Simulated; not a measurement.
Run on a (001) slab of SrTe (cut from a parent of space group no. 225; 8 atoms in the cell): self-consistent single point.

Method: PBE (plane waves, PAW).

The change in words: vacuum of 6 angstrom (first run: 14 Å); efield.axis: default → 3; efield.dipole_correction: default → true. Reference geometry:
```yaml
crystal:
  lattice:
    - [4.72346, 0.00000, 0.00000]
    - [-4.72346, 4.72346, 0.00000]
    - [0.00000, 0.00000, 24.01989]
  atoms:
    - { symbol: Sr, position: [0.00000, 0.00000, 0.43048] }
    - { symbol: Sr, position: [0.00000, 0.50000, 0.29142] }
    - { symbol: Sr, position: [0.00000, 0.00000, 0.70857] }
    - { symbol: Sr, position: [0.00000, 0.50000, 0.56952] }
    - { symbol: Te, position: [0.00000, 0.50000, 0.43048] }
    - { symbol: Te, position: [0.00000, 0.00000, 0.29142] }
    - { symbol: Te, position: [0.00000, 0.50000, 0.70857] }
    - { symbol: Te, position: [0.00000, 0.00000, 0.56952] }
```

Reference input (self-consistent single point, DFT, PBE, plane waves, default PAW files): basis.ecutwfc = 420 eV; kpoints.mp_grid.grid = 5 5 1; hamiltonian.xc = pbe; hamiltonian.pseudopotentials = {kind: paw} (the program's default PAW files); scf.occupations.method = fermi_dirac; scf.occupations.width = 0.05 eV. This run's input differs from it in these lines:

Input:
```diff
@@ -5,12 +5,12 @@
     - [-4.723459, 4.723459, 0.000000]
-    - [0.000000, 0.000000, 24.019891]
+    - [0.000000, 0.000000, 16.019898]
   atoms:
-    - { symbol: Sr, position: [0.000000, 0.000000, 0.430477] }
-    - { symbol: Sr, position: [0.000000, 0.500000, 0.291425] }
-    - { symbol: Sr, position: [0.000000, 0.000000, 0.708575] }
-    - { symbol: Sr, position: [0.000000, 0.500000, 0.569523] }
-    - { symbol: Te, position: [0.000000, 0.500000, 0.430477] }
-    - { symbol: Te, position: [0.000000, 0.000000, 0.291425] }
-    - { symbol: Te, position: [0.000000, 0.500000, 0.708575] }
-    - { symbol: Te, position: [0.000000, 0.000000, 0.569523] }
+    - { symbol: Sr, position: [0.000000, 0.000000, 0.395759] }
+    - { symbol: Sr, position: [1.000000, 0.500000, 0.187267] }
+    - { symbol: Sr, position: [0.000000, 0.000000, 0.812733] }
+    - { symbol: Sr, position: [1.000000, 0.500000, 0.604241] }
+    - { symbol: Te, position: [1.000000, 0.500000, 0.395759] }
+    - { symbol: Te, position: [0.000000, 0.000000, 0.187267] }
+    - { symbol: Te, position: [1.000000, 0.500000, 0.812733] }
+    - { symbol: Te, position: [0.000000, 0.000000, 0.604241] }
 basis:
@@ -22,2 +22,5 @@
   pseudopotentials: { kind: paw }
+efield:
+  axis: 3
+  dipole_correction: true
 scf:
@@ -27,3 +30,2 @@
   eigenvalues: true
-  stress: true
```

Output (repeated stretches shortened):

```
SCF iter   1: F=—  HF=-42109.926971 eV  |F-HF|=—  |Δ(HF+E_count)|=         —  Δρ=6.79e-4  dr2=6.57e-3  ethr=1.77e-3  p=0.000 e·Å  D=3.15e-14 V/Å  ΔV_dip=-0.00 eV  dr2_dipole=1.18e-10  V_vac-E_F(+/−)=1.82/2.24 eV  ⟨swp⟩=17.0  Hψ=2249  notcnv=0
all-band conjugate gradients solve this SCF's bands
efield: sawtooth ramp at fractional position 0.9500 (placed from the atoms, in the widest stretch of the axis that holds none …
   [... lines left out ...]
WARN: efield: at this solve's end the planar-averaged density reaches 7.17e-2 e/Å³ inside the ramp window [0.8876, 0.1124] (bound 1e-5 e/Å³) …
SCF 1 converged in 8 iterations: F = -42109.930338 eV  dr2 = 6.70e-9
Free energy (F): -42109.930338 eV
Internal energy: -42109.930338 eV  (E = F + TS)
E sigma→0 (E₀):  -42109.930338 eV
Fermi energy:    5.798329 eV
Dipole field:    D = 0.000006 V/Å  (p = 0.000012 e·Å, saw-weighted, corrected)
Work function:   Φ+ = withheld (plateau slope 6.7e0 eV/Å)   Φ− = withheld (plateau slope 4.5e0 eV/Å)
Levels:          The Fermi level and band energies are counted from a zero that moves with the ramp; work functions are not
Vacuum region:   at the solve's end the planar-averaged density reaches 7.17e-2 e/Å³ inside the ramp window [0.8876, 0.1124] (bound 1e-5 e/Å³)
--- Forces (eV/Å), atoms counted from 1 ---
  atom   1  Sr     0.00000000     0.00000000    -0.02849612
  atom   2  Sr    -0.00000000     0.00000000     0.25618279
  atom   3  Sr     0.00000000     0.00000000    -0.25619238
  atom   4  Sr     0.00000000     0.00000000     0.02850300
  atom   5  Te     0.00000000     0.00000000    -0.08126013
  atom   6  Te     0.00000000     0.00000000    -0.28884744
  atom   7  Te    -0.00000000     0.00000000     0.28884031
  atom   8  Te     0.00000000    -0.00000000     0.08125117
```

The run converged in 8 iterations. Against the reference run the free energy drops by 3.8 meV/atom, the largest force moves little (0.295 to 0.289 eV/Å) and the gap on the mesh moves little (1.895 to 1.889 eV).

The starting cell has typed, rounded lattice constants, without a prior relaxation at this level. The slab is cut from that crystal, and its faces are unrelaxed. Its lattice was rescaled by up to half a per cent. Spin-orbit coupling is off. Spin polarisation is off, though cut faces can carry moments; a gap of a slab can lie between surface states.
